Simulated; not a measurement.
MgI2 on MgI2 (MgI2 octahedral (1T); facing I atop I, which symmetry holds and which is mostly a maximum against sliding), space group P-3m1.

```yaml
crystal:
  lattice:
    - [4.13330, 0.00000, 0.00000]
    - [-2.06665, 3.57955, 0.00000]
    - [0.00000, 0.00000, 27.90000]
  atoms:
    - { symbol: I, position: [0.66667, 0.33333, 0.28900] }
    - { symbol: Mg, position: [0.00000, 0.00000, 0.34990] }
    - { symbol: I, position: [0.33333, 0.66667, 0.41082] }
    - { symbol: I, position: [0.33333, 0.66667, 0.58918] }
    - { symbol: Mg, position: [0.66667, 0.33333, 0.65010] }
    - { symbol: I, position: [0.00000, 0.00000, 0.71100] }
```

The numbers are results of PBE (plane waves to 420 eV, PAW), not measurements. No spin–orbit coupling; PBE gaps are too small against experiment; with elements this heavy it can move edges by tenths of an eV. Its k-point mesh 9×9×1, Fermi–Dirac width 0.01 eV. A dipole correction is on. The atoms were relaxed in a fixed cell without a dispersion term, which leaves the layers too far apart and the splittings between their levels too small.

### Question
List the levels next to the gap at Γ of this cell's own (folded) zone, from the top of the valence band (the table ends after a fixed count of bands, which can cut a degenerate set).

### Answer
| band | E − E_v (eV) |
|---|---|
| v4 | -0.007 |
| v3 | -0.007 |
| v2 | 0.000 |
| v1 | 0.000 |
| c1 | 3.911 |
| c2 | 4.203 |
| c3 | 4.927 |
| c4 | 4.965 |
